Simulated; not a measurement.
(MgS)6/(LaN)6 rock salt (001) superlattice on MgS, space group P4/nmm.

The geometry comes from a PBE relaxation.

```
CELL_PARAMETERS angstrom
      3.69817     0.00000     0.00000
      0.00000     3.69817     0.00000
      0.00000     0.00000    32.06741
ATOMIC_POSITIONS crystal
  Mg 0.00000 0.00000 0.99739
  S  0.50000 0.50000 0.00387
  Mg 0.50000 0.50000 0.08429
  S  0.00000 0.00000 0.08223
  Mg 0.00000 0.00000 0.16394
  S  0.50000 0.50000 0.16491
  Mg 0.50000 0.50000 0.24672
  S  0.00000 0.00000 0.24575
  Mg 0.00000 0.00000 0.32637
  S  0.50000 0.50000 0.32843
  Mg 0.50000 0.50000 0.41327
  S  0.00000 0.00000 0.40679
  La 0.00000 0.00000 0.49677
  N  0.50000 0.50000 0.49894
  La 0.50000 0.50000 0.57833
  N  0.00000 0.00000 0.57624
  La 0.00000 0.00000 0.66415
  N  0.50000 0.50000 0.66629
  La 0.50000 0.50000 0.74651
  N  0.00000 0.00000 0.74437
  La 0.00000 0.00000 0.83233
  N  0.50000 0.50000 0.83442
  La 0.50000 0.50000 0.91389
  N  0.00000 0.00000 0.91172
```

All values below come from HSE06 (plane waves to 420 eV, PAW). No spin–orbit coupling. Its k-point mesh 5×5×1, Fermi–Dirac width 0.01 eV. HSE06 ran on meshes of its own (5×5×1); its edges and gaps are taken over the mesh and over extra points off it, mostly where PBE has its edges.

### Question
List the levels next to the gap at (0.500, 0.500, 0.000) of this cell's own (folded) zone, from the top of the valence band (the table ends after a fixed count of bands, which can cut a degenerate set).

### Answer
| band | E − E_v (eV) |
|---|---|
| v4 | -0.033 |
| v3 | -0.033 |
| v2 | 0.000 |
| v1 | 0.000 |
| c1 | 1.270 |
| c2 | 1.270 |
| c3 | 2.033 |
| c4 | 2.033 |
